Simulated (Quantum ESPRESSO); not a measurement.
**Convergence series on WSe₂ (P6_3/mmc, 6 atoms in the cell)**

```xyz
6
Lattice="3.3166 0.0000 0.0000 -1.6583 2.8723 0.0000 0.0000 0.0000 13.7235" Properties=species:S:1:pos:R:3 pbc="T T T"
W      1.6583     0.9574    10.2926
W      0.0000     1.9148     3.4309
Se     0.0000     1.9148    11.9531
Se     1.6583     0.9574     1.7703
Se     1.6583     0.9574     5.0914
Se     0.0000     1.9148     8.6321
```

Computed with LDA (PZ), GBRV 1.5 ultrasoft (LDA) pseudopotentials (plane waves; Quantum ESPRESSO).

The starting cell comes from a database of computed structures (which also holds hypothetical and non-ambient phases and stackings), without a prior relaxation at this level. Its lattice was rescaled by a random factor within 2.5 % of one. Spin-orbit coupling is off. In the base run, with a pressure of about -6 GPa the cell is away from its equilibrium volume at this level.

Held fixed: occupations = fixed; potentials = {W: w_lda_v1.2.uspp.F.UPF, Se: se_lda_v1.uspp.F.UPF}; K_POINTS = automatic 9 9 2 0 0 0; nbnd = 28; conv_thr = 1e-11 Ry.

One setting was refined from run 1 to run 12; energies are per atom, relative to the last run.

```tsv
run	ΔF (meV/atom)	pressure (GPa)	largest force (eV/Å)	gap on the mesh (eV)	plane waves	iterations
1	2705.1	-85.03	0.446	1.118	971	14
2	538.6	-27.14	0.202	1.218	1366	13
3	116.0	-8.30	0.220	1.237	1782	13
4	76.0	-4.78	0.224	1.239	2228	14
5	70.5	-5.16	0.225	1.240	2722	16
6	52.0	-5.68	0.226	1.240	3270	14
7	30.1	-5.66	0.232	1.240	3796	13
8	10.1	-5.17	0.236	1.240	4678	13
9	4.2	-4.83	0.236	1.240	5634	15
10	3.2	-4.76	0.236	1.240	6972	15
11	1.63	-4.81	0.235	1.240	8806	13
12	0.00	-4.78	0.235	1.240	10710	15
```

Which keyword was swept, and over roughly which values? The cell volume and the number of plane waves together give an estimate.

ecutwfc, over 16 Ry, 20 Ry, 24 Ry, 28 Ry, 32 Ry, 36 Ry, 40 Ry, 46 Ry, 52 Ry, 60 Ry, 70 Ry, 80 Ry (with ecutrho moved along).
